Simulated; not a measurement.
The parent structure is Mg in the hcp (Mg type) structure (space group P6_3/mmc, No. 194; a = 3.195 Å, c = 5.197 Å; relaxed with 0.1 eV smearing). Axes: x lies along a and z along c of the hexagonal cell.

Level of theory: DFT with PBE, PAW potentials and a 420 eV plane-wave cutoff, no SOC.

It is then changed as follows: uniaxial strain ε_xx = +2.00 %, all other strain components held at zero; the atoms relax in the strained cell.

Task: Predict the stress tensor and what it implies for the stiffness.

Result: Stress of the strained cell less that of the base (GPa, compression positive):
```
   -1.2     0.0     0.0
    0.0    -0.5     0.0
    0.0     0.0    -0.4
```

Then −Δσ_ii/ε with ε = 0.0200 gives secant stiffness values (nonlinear terms included at this strain): C11 ≈ 59 GPa, C12 ≈ 23 GPa and C13 ≈ 20 GPa.

Stability against distortions was not tested.
